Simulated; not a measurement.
# CdIn2Te4: band gap against strain

CdIn2Te4 (I-4, 34.475 Å³/atom and stress up to 0.01 GPa in the relaxed cell, c along z) under an equal strain ε in the (001) plane with the normal axis free, as in a coherent film. PBEsol in a plane-wave DFT program (PAW, default set), 420 eV, 8×8×8 Γ-centred mesh, Fermi-Dirac smearing 0.05 eV; ions are relaxed, or left where forces stay under 0.02 eV/Å, within the symmetry of each cell. Gaps are the smallest over the k-mesh and a band path, without spin-orbit coupling; in all rows the valence edge lies at Γ and the conduction edge at Γ.

Here s stands for strain and Eg for gap.

```csv
strain (%),gap (eV)
0.00,0.804
0.75,0.828
1.50,0.847
2.25,0.861
3.00,?
```

Using a straight line, estimate the missing Eg at s = 3.00 from the other rows, showing the fit.

Means: s 1.1250, Eg 0.8350. About the means, the sum of products is 0.071250 and the sum of squares of s is 2.8125; the slope is their ratio. Least squares gives Eg = 0.8065 + 0.02533·s. Residuals (row less fit): -0.0025, 0.0025, 0.0025, -0.0025; standard error 0.0035 (degrees of freedom: 2). Over these rows the gap moves by 2.5 ± 0.2 eV per unit strain. At the withheld row, Eg = 0.8065 + 0.02533 × 3.00 = 0.8825 eV. The calculation gives 0.869 eV, 0.0135 eV below the prediction (20.8 % of the range of Eg in the table). The row lies outside the fitted rows, so this is an extrapolation. From the scatter of the fitted rows alone, a prediction at this place has a standard error of 0.0056 eV, so the miss is 2.4 times that.

The start is a measured cell from the literature; how it stands against other phases or cation orders wasn't checked. Spin-orbit coupling is left out, which can shift this property for Cd(InTe2)2. Rows are the converged runs of the series near zero and its far end; series whose fitted rows scatter by over a few per cent of the range, as at a crossing or softening among them, aren't shown in this form, nor equations of state whose B0' disagrees with the runs' pressures. Most that stay on the fit to the last digits aren't either.
